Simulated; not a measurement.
Here is the system:

```yaml
crystal:
  lattice:
    - [4.17472, 0.00000, 0.00000]
    - [0.00000, 4.17472, 0.00000]
    - [2.08736, 2.08736, 2.95198]
  atoms:
    - { symbol: In, position: [0.00000, 0.00000, 0.00000] }
    - { symbol: P, position: [0.75000, 0.25000, 0.50000] }
```

Space group of this cell: F-43m, zinc blende. The cell is taken as given.

All values below come from r2SCAN (plane waves, PAW).

The current runs along the normal of the first two printed vectors; no spin-orbit coupling. Scaled by the factor s: all lengths (ions clamped). Meshes 10×10×10 and 8×8 across the current in all rows.

```csv
s,mean pressure (GPa),band gap (eV)
0.98,4.9,?
1.00,0.1,1.04
1.02,-3.5,0.69
```

Task: Take the slope of the band gap against ln s from the two given rows, extrapolate to s = 0.98, and say what the run there gives.

Result: Slope = (0.69 − 1.04) / ln 1.02 = -17.7 eV. The line gives 1.04 + (-17.7) × ln 0.98 = 1.40 eV. The run gives 1.39 eV, on the line to within the rounding of the printed gaps.
